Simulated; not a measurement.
V2O3 under a change: isotropic strain −1.56 %

Start from V$_{2}$O$_{3}$ in the corundum structure (space group R-3c, No. 167; a = 4.9733 Å, c = 14.0094 Å (hexagonal axes); ferromagnetic).

Now apply this change: the cell is scaled by 0.9844 in all directions, atoms relaxed at fixed cell.

Calculations: unnamed code, r2SCAN, PAW, cutoff 500 eV, scalar-relativistic without spin-orbit coupling. Settings: 11×11×11 k-points, 0.05 eV Fermi–Dirac smearing.

- Volume per atom: 9.54 Å³ (base 10.00 Å³)
- Space group: R-3c (No. 167) (base R-3c (No. 167))
- Shortest interatomic distance: 1.937 Å (base 1.969 Å)
- Pressure (mean of the normal stresses, compression positive): 12.1 GPa (base 0.0 GPa)
- Band gap: zero (base zero)
- Magnetic state: ferromagnetic (base ferromagnetic)
- Largest site moment: 1.51 μB (base 1.54 μB)

Final structure:

```
V2O3
1.0
    2.44784     1.41326     4.59696
   -2.44784     1.41326     4.59696
    0.00000    -2.82652     4.59696
V O
4 6
Direct
  0.84698   0.84698   0.84698
  0.65302   0.65302   0.65302
  0.15302   0.15302   0.15302
  0.34698   0.34698   0.34698
  0.06374   0.43626   0.75000
  0.75000   0.06374   0.43626
  0.43626   0.75000   0.06374
  0.93626   0.56374   0.25000
  0.25000   0.93626   0.56374
  0.56374   0.25000   0.93626
```

Other magnetic orders, which the real material may have, were not ruled out. Stability against distortions was not tested. No Hubbard U is applied, and correlation can decide whether such a compound is a metal.
